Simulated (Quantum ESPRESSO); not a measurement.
Quantum ESPRESSO 7.5, DFT, hse, plane waves, PseudoDojo 0.5 standard norm-conserving PBE (local tails restored to the Coulomb form): diamond-structure Si, atoms displaced, 2 atoms. Basis and mesh were picked for this test and aren't claimed converged.

```fortran
&CONTROL
  calculation = 'scf'
  pseudo_dir = './pseudo'
  outdir = './out'
  tprnfor = .true.
  tstress = .false.
/
&SYSTEM
  ibrav = 0
  nat = 2
  ntyp = 1
  ecutwfc = 36.0
  ecutrho = 144.0
  occupations = 'fixed'
  input_dft = 'hse'
  nqx1 = 6
  nqx2 = 6
  nqx3 = 6
/
&ELECTRONS
  conv_thr = 2e-09
/
ATOMIC_SPECIES
Si 28.0850 Si.upf
CELL_PARAMETERS angstrom
  0.000000000000   2.715500000000   2.715500000000
  2.715500000000   0.000000000000   2.715500000000
  2.715500000000   2.715500000000   0.000000000000
ATOMIC_POSITIONS crystal
Si   0.993569000000   0.002570000000   0.993371000000
Si   0.252720000000   0.260324000000   0.243219000000
K_POINTS automatic
6 6 6 0 0 0
```

The program reports k-points computed: 112, bands: 4, electrons: 8, G-vectors of the density: 7823, FFT grid: 27×27×27.

Hardware: AMD EPYC (Zen 5), 96 cores on 1 socket, no SMT, 12 L3 cache groups.

Times are wall-clock medians of two to five runs, from launch to exit, with nothing else on the machine. Processes are pinned to neighbouring cores unless said otherwise. Build: conda-forge: Open MPI 5.0, OpenMP, OpenBLAS 0.3.34 (pthreads), FFTW, ScaLAPACK, ELPA. Other compilers and libraries give other times. Scratch files lie in a memory file system.

Started as
```bash
OMP_NUM_THREADS=1 mpirun -np 96 pw.x -nk 32 -in pw.in
```
(96 ranks, ecutfock = 144 (default)) it takes 24 s and 22 SCF iterations (all exchange cycles).

**Question.** How long does it take after this change: ecutfock = 36 Ry?

**Answer.** About 6.6 s (2 runs within 5 %): 3.6× as fast. Change in the result: energy under 0.001 meV/atom, forces (largest component) equal as printed.
